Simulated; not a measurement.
A bare W wire along [111], 19 atoms a period, off equilibrium:

```xyz
19
Lattice="21.5000 0.0000 0.0000 0.0000 20.0000 0.0000 0.0000 0.0000 2.7453" Properties=species:S:1:pos:R:3 pbc="T T T"
W      5.5734    10.0000     1.8302
W      6.8676     7.7585     2.7453
W      6.8676    12.2415     2.7453
W      8.1617     5.5169     0.9151
W      8.1617    10.0000     0.9151
W      8.1617    14.4831     0.9151
W      9.4558     7.7585     1.8302
W      9.4558    12.2415     1.8302
W     10.7500     5.5169     2.7453
W     10.7500    10.0000     0.0000
W     10.7500    14.4831     0.0000
W     12.0442     7.7585     0.9151
W     12.0442    12.2415     0.9151
W     13.3383     5.5169     1.8302
W     13.3383    10.0000     1.8302
W     13.3383    14.4831     1.8302
W     14.6324     7.7585     0.0000
W     14.6324    12.2415     0.0000
W     15.9266    10.0000     0.9151
```

Computed with PBE (plane waves to 420 eV, PAW). Mesh 1×1×22. No spin polarisation, so a magnetic state wasn't tested. Isolated but for its images some 11 Å away. An idealised model, cut from the bulk lattice. Values not marked SOC lack spin–orbit coupling. Fermi–Dirac width 0.05 eV.

Question: What forces act on the atoms (eV/Å, in the order given)?

Answer: 
```tsv
atom	Fx	Fy	Fz
W1	1.752	0.000	-0.252
W2	0.510	0.294	0.000
W3	0.510	-0.294	0.000
W4	0.876	1.517	0.252
W5	-1.448	0.000	-0.143
W6	0.876	-1.517	0.252
W7	-0.724	-1.254	0.143
W8	-0.724	1.254	0.143
W9	0.000	0.589	0.000
W10	0.000	0.000	0.000
W11	0.000	-0.589	0.000
W12	0.724	-1.254	-0.143
W13	0.724	1.254	-0.143
W14	-0.876	1.517	-0.252
W15	1.448	0.000	0.143
W16	-0.876	-1.517	-0.252
W17	-0.510	0.294	0.000
W18	-0.510	-0.294	0.000
W19	-1.752	0.000	0.252
```
